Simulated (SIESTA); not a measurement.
Worked example: self-consistent single point of Ca3BiP (P4mm, 5 atoms in the cell) in SIESTA.

Method of the run: GGA PBEsol, numerical atomic orbitals DZP, PseudoDojo PBEsol standard norm-conserving potentials (rewritten from UPF to PSML) in SIESTA 5.4.2.

The change in words: lattice scaled by 0.98; kgrid.MonkhorstPack: 5 5 5 → 12 12 12. Reference geometry:
```
Ca3BiP
1.0
    5.40122     0.00000     0.00000
    0.00000     5.40122     0.00000
    0.00000     0.00000     5.40122
Ca Bi P
3 1 1
Direct
  0.00926   0.50000   0.50000
  0.50000   0.00000   0.50000
  0.50000   0.50000   0.00000
  0.00000   0.00000   0.00000
  0.50000   0.50000   0.50000
```

Reference input (self-consistent single point, DFT, GGA PBEsol, numerical atomic orbitals DZP, PseudoDojo PBEsol standard norm-conserving potentials (rewritten from UPF to PSML)): XC.functional = GGA; XC.authors = PBEsol; potentials = PseudoDojo PBEsol standard; PAO.BasisSize = DZP; PAO.EnergyShift = 0.01 Ry; MeshCutoff = 300 Ry; kgrid.MonkhorstPack = 5 5 5; OccupationFunction = FD; ElectronicTemperature = 100 meV; MaxSCFIterations = 150; SCF.Mixer.Method = Broyden; SCF.Mixer.Weight = 0.1. This run's input differs from it in these lines:

```diff
@@ -13,5 +13,5 @@
 %block LatticeVectors
-     5.401218000    0.000000000    0.000000000
-     0.000000000    5.401218000    0.000000000
-     0.000000000    0.000000000    5.401218000
+     5.293194000    0.000000000    0.000000000
+     0.000000000    5.293194000    0.000000000
+     0.000000000    0.000000000    5.293194000
 %endblock LatticeVectors
@@ -19,7 +19,7 @@
 %block AtomicCoordinatesAndAtomicSpecies
-     0.049999075    2.700609000    2.700609000  1
-     2.700609000    0.000000000    2.700609000  1
-     2.700609000    2.700609000    0.000000000  1
+     0.048999097    2.646597000    2.646597000  1
+     2.646597000    0.000000000    2.646597000  1
+     2.646597000    2.646597000    0.000000000  1
      0.000000000    0.000000000    0.000000000  2
-     2.700609000    2.700609000    2.700609000  3
+     2.646597000    2.646597000    2.646597000  3
 %endblock AtomicCoordinatesAndAtomicSpecies
@@ -32,5 +32,5 @@
 %block kgrid.MonkhorstPack
-    5   0   0  0.0
-    0   5   0  0.0
-    0   0   5  0.0
+   12   0   0  0.0
+    0  12   0  0.0
+    0   0  12  0.0
 %endblock kgrid.MonkhorstPack
```

Output, abridged:

```
        iscf     Eharris(eV)        E_KS(eV)     FreeEng(eV)     dDmax    Ef(eV) dHmax(eV)
   scf:    1    -5544.462122    -5560.906699    -5560.907137  1.619570 -3.949459  6.428397
   scf:    2    -5562.476067    -5561.723140    -5561.723569  0.051790 -3.951544  4.833077
   scf:    3    -5563.361205    -5562.900579    -5562.901231  0.130482 -3.836140  1.182576
   scf:    4    -5562.881671    -5562.913221    -5562.913934  0.042967 -3.820671  0.798720
   scf:    5    -5562.716432    -5562.883857    -5562.884740  0.057170 -3.727572  1.394392
   [... 9 lines left out ...]
   scf:   15    -5562.967897    -5562.967897    -5562.968743  0.000035 -3.773343  0.000176
   scf:   16    -5562.967897    -5562.967897    -5562.968743  0.000020 -3.773339  0.000140
   scf:   17    -5562.967897    -5562.967897    -5562.968743  0.000012 -3.773339  0.000118
   scf:   18    -5562.967897    -5562.967897    -5562.968743  0.000009 -3.773339  0.000112
SCF Convergence by DM+H criterion
max |DM_out - DM_in|         :     0.0000088052
max |H_out - H_in|      (eV) :     0.0001118165
SCF cycle converged after 18 iterations

Using DM_out to compute the final energy and forces

siesta: E_KS(eV) =            -5562.9679

siesta: E_KS - E_eggbox =     -5562.9679

siesta: Atomic forces (eV/Ang):
     1   -0.910139   -0.000000    0.000000
     2    0.082757    0.000000    0.000000
     3    0.082757    0.000000   -0.000000
     4    0.027216   -0.000000    0.000000
     5    0.716769    0.000000    0.000000
   Tot   -0.000641   -0.000000    0.000000
   Max    0.910139
   Res    0.300727    sqrt( Sum f_i^2 / 3N )
   Max    0.910139    constrained

Stress tensor Voigt[x,y,z,yz,xz,xy] (kbar):      -88.53      -87.31      -87.31       -0.00        0.00        0.00
   [... lines left out ...]
siesta: FreeEng =     -5562.968743
   [... lines left out ...]
siesta:    -0.055255    0.000000   -0.000000
siesta:     0.000000   -0.054493   -0.000000
siesta:     0.000000   -0.000000   -0.054493

siesta: Cell volume =        148.304195 Ang**3

siesta: Pressure (static):
siesta:                Solid            Molecule  Units
siesta:           0.00059627          0.00054018  Ry/Bohr**3
siesta:           0.05474728          0.04959689  eV/Ang**3
siesta:          87.71481227         79.46297375  kBar
```

The run converged in 18 iterations. Against the reference run the free energy goes up by 76.6 meV/atom, the pressure goes from 4.89 to 8.77 GPa and the largest force goes from 0.798 to 0.910 eV/Å.

The starting cell comes from a database of computed structures (which also holds hypothetical and non-ambient phases and stackings), without a prior relaxation at this level. Its lattice was rescaled by up to half a per cent. One atom was moved a little off its site on purpose. For this run, on top of that: lattice scaled by 0.98. Values carry the incompleteness of an atom-centred basis. With a pressure of about 9 GPa the cell is away from its equilibrium volume at this level. The run gives no clean gap (levels at the Fermi energy touch, overlap or are partly filled at this smearing), which alone does not show that the compound is a metal.

Cost on one core of a shared machine: roughly 2 min.
